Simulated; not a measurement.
# Response to strain in WSe2

Consider WSe2 in the 2H-MoS2 type structure (space group P6_3/mmc, No. 194; a = 3.300 Å, c = 13.147 Å; layered, stacked along the Cartesian z axis). Axes: x lies along a and z along c of the hexagonal cell.

Strains are applied to the cell and any free atomic positions relax; under biaxial strain the out-of-plane vector relaxes too; under stress the whole cell relaxes.

Calculations: r2SCAN+rVV10 (PAW; 500 eV plane waves; no SOC), earlier PAW set.

| change | volume per atom | band gap | gap character | hole mass |
|---|---|---|---|---|
| base | 20.66 Å³ | 1.12 eV | indirect, Γ → k = (0.182, 0.182, 0) in the run's primitive reciprocal basis | 0.96 mₑ along c, 0.77 mₑ across (at Γ) |
| biaxial strain +2.46 %, plane normal [001], relaxed out of plane | 21.45 Å³ | 0.88 eV | indirect, Γ → K | 1.3 mₑ out of plane, 0.60 mₑ in plane (at Γ) |
| uniaxial strain ε_xx = −1.62 % | 20.32 Å³ | 1.12 eV | indirect, Γ → k = (0.364, -0.182, 0) in the run's primitive reciprocal basis | 0.76 mₑ along y, 0.92 mₑ across (at Γ) |
| uniaxial stress, 1 GPa compression along x | 20.59 Å³ | 1.12 eV | indirect, Γ → k = (0.364, -0.182, 0) in the run's primitive reciprocal basis | 0.82 mₑ along x, 0.76 mₑ along y, 0.94 mₑ along z (at Γ) |

With W present, leaving out spin-orbit coupling can change the band edges. Masses are band curvatures over ±0.01 Å⁻¹ around the edge. Stability under load was not tested beyond the relaxation. k-point labels follow each cell's own Brillouin zone.
